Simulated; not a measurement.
Input and output of a self-consistent single point for FeBiO3 (R3c, 10 atoms in the cell) (unnamed code).

Method: LDA (PW92)+U, harder PAW files (source: dft) made with PBE (plane waves; the unnamed code).

The change in words: lattice scaled by 0.985; basis.ecutwfc: 930 eV → 560 eV. Reference geometry:
```
FeBiO3
1.0
    2.74880     1.58702     4.56064
   -2.74880     1.58702     4.56064
    0.00000    -3.17404     4.56064
Fe Bi O
2 2 6
Direct
  0.22334   0.22334   0.22334
  0.72334   0.72334   0.72334
  0.49893   0.49893   0.49893
  0.99893   0.99893   0.99893
  0.03615   0.88483   0.43368
  0.43368   0.03615   0.88483
  0.88483   0.43368   0.03615
  0.93368   0.38483   0.53615
  0.38483   0.53615   0.93368
  0.53615   0.93368   0.38483
```
Moments meant for the start (each program seeds them in its own way; μB, in the order of the atoms Fe Fe Bi Bi O O O O O O): 4.0 4.0 0.0 0.0 0.0 0.0 0.0 0.0 0.0 0.0.

Reference input (self-consistent single point, DFT, LDA (PW92)+U, plane waves, harder PAW files (source: dft) made with PBE): basis.ecutwfc = 930 eV; kpoints.mp_grid.grid = 3 3 3; hamiltonian.xc = lda; hamiltonian.pseudopotentials = {kind: paw, source: dft}; hamiltonian.hubbard.sites = [{species: Fe, l: d, u_eff: 5.3}] eV; hamiltonian.hubbard.projectors = ortho-atomic; magnetization.spin_polarized = true; scf.occupations.method = fermi_dirac; scf.occupations.width = 0.02 eV. This run's input differs from it in these lines:

Unnamed-code input:
```diff
@@ -2,5 +2,5 @@
   lattice:
-    - [2.748796, 1.587018, 4.560641]
-    - [-2.748796, 1.587018, 4.560641]
-    - [0.000000, -3.174037, 4.560641]
+    - [2.707564, 1.563213, 4.492231]
+    - [-2.707564, 1.563213, 4.492231]
+    - [0.000000, -3.126426, 4.492231]
   atoms:
@@ -17,3 +17,3 @@
 basis:
-  ecutwfc: 930.0 eV
+  ecutwfc: 560.0 eV
 kpoints:
```

Output, abridged:

```
SCF iter   1: F=—  HF=-43685.483223 eV  |F-HF|=—  |Δ(HF+E_count)|=         —  Δρ=5.57e-2 (↑4.91e-2 ↓5.57e-2)  dr2=7.46e0  dr2_m=1.06e0  M=9.593 μB ∫|m|=9.593 μB  β_m=1.00  ethr=3.10e-3  ⟨swp⟩=6.0  Hψ=3107  notcnv=0
all-band conjugate gradients solve this SCF's bands
preconditioner: auto → Resta (q_TF=auto, 2.728 Å⁻¹)
spin=Collinear: Resta preconditioning applied to the charge; magnetization (m = ρ↑ − ρ↓) channel mixes plain (no charge-response kernel on spin).
   [... lines left out ...]
SCF iter  13: F=—  HF=-43684.699541 eV  |F-HF|=—  |Δ(HF+E_count)|=   7.28e-7  Δρ=1.55e-5 (↑7.77e-6 ↓1.55e-5)  dr2=3.58e-7  dr2_m=5.59e-8  M=10.000 μB ∫|m|=10.002 μB  β_m=0.85  ethr=2.71e-9  ⟨swp⟩=2.0  Hψ=1413  notcnv=0  defer=99
SCF iter  14: F=-43684.699541 eV  HF=-43684.699541 eV  |F-HF|=5.75e-10  |Δ(HF+E_count)|=   5.84e-8  Δρ=1.49e-6 (↑6.75e-7 ↓1.49e-6)  dr2=2.14e-9  dr2_m=7.56e-10  M=10.000 μB ∫|m|=10.002 μB  ethr=8.77e-11  ⟨swp⟩=10.0  Hψ=3357  notcnv=0
SCF 1 converged in 14 iterations: F = -43684.699541 eV  dr2 = 2.14e-9
WARN: an SCF from antiferromagnetic starting moments (-4.00, 4.00, 0.00, 0.00, 0.00, 0.00, 0.00, 0.00, 0.00, 0.00 Bohr magnetons, atom by atom) was not made, …
Magnetization: 10.0000 μB (62.0000 up, 52.0000 down)
   [... lines left out ...]
Absolute magnetization: 10.0024 μB (∫|ρ↑−ρ↓|, with the PAW one-centre terms)
Free energy (F): -43684.699541 eV
Fermi energy:    14.359063 eV
   [... lines left out ...]
--- Stress (GPa, compression-positive) ---
       15.306438      -0.000000       0.000000
       -0.000000      15.306438      -0.000000
        0.000000      -0.000000      13.692118
  P = ⅓ Tr σ = 14.7683 GPa (147.683 kbar)
  The stress holds the Pulay correction. Without it, at fixed plane waves, as pw.x and ABINIT print it: P = -5.9944 GPa
Occupation matrices written to occupation_matrices
```

The run converged in 14 iterations. 

The starting cell comes from a database of computed structures (which also holds hypothetical and non-ambient phases and stackings), without a prior relaxation at this level. Its lattice was rescaled by a random factor within 2.5 % of one. For this run, on top of that: lattice scaled by 0.985. The magnetic order is the one reached from the typed start; others were not searched systematically. With U or open f shells several self-consistent states can exist. The program warned that, by what it read of turns of the moments, another magnetic order lies lower. Forces in this geometry exceed 1 eV/Å. The unnamed code's pressure includes its estimate of the finite-basis (Pulay) stress. Without the estimate this run gives -5.99 GPa. The cutoff lies below the one recommended for these files.

These are the values that this program gave, and no reference: magnets with a U can end in a higher state.
